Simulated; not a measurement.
Substrate model: Si(100) 2x1 dimer surface, one row of 4 dimers, 5 layers, bottom layer H-capped and fixed, every top atom capped by H; cell 7.7 x 15.3 Å; two neighbouring H replaced by OH; about 5 Å thick over the host's atoms, 24 atoms held; the lower dihydride is canted and the layers over it are shifted sideways by a few tenths of an Å, alike in all states. Calculation: PBE-D3(BJ) (plane waves to 420 eV, PAW). Sampling: 2x1x1 k points. The slab states were run without spin polarisation. Slab thickness, cell and mesh are as stated and are not converged limits. Each barrier is the saddle point's height over the relaxed start (climbing-image NEB, finished by a saddle search where needed); no vibrational corrections are included. The ends were relaxed from one prepared geometry each.

Elementary step: BH3 exchanges a ligand with a surface O-H group and H2 forms.

Top of the path, atoms near the reaction:

```csv
atom,x (Å),y (Å),z (Å)
Si(34),4.057,8.313,7.577
O(62),4.505,8.330,9.213
H(63),5.424,7.734,9.835
O(64),8.863,8.298,9.211
H(65),8.002,8.726,9.380
B(a0),5.682,9.110,9.889
H(a1),5.341,9.798,10.810
H(a2),6.245,8.021,10.412
H(a3),6.478,9.562,9.091
```

A partial Hessian moves only the atoms 34, 62, 63, a0, a1, a2, a3; the rest stay at rest.

Q: What modes does it give at the top, and is this a first-order saddle within these atoms?

A: 1291i, 71, 117, 132, 169, 225, 253, 365, 385, 652, 840, 859, 957, 1044, 1060, 1141, 1357, 1965, 2130, 2433, 2580 cm^-1. One clearly imaginary mode, so it is.

Q: At the start, where BH3 is already bound to the O of the intact O-H group (O-B 1.61 Å), the same atoms give 60, 102, 144, 163, 186, 260, 365, 388, 444, 618, 667, 900, 943, 1114, 1124, 1139, 1189, 2342, 2372, 2491, 3620 cm^-1. What is the zero-point correction to the barrier?

A: Zero-point correction -0.12 eV, half the sum of the real modes at the top less that at the start, which turns the barrier of 1.17 eV into 1.05 eV.

Here BH3 is the monomer.
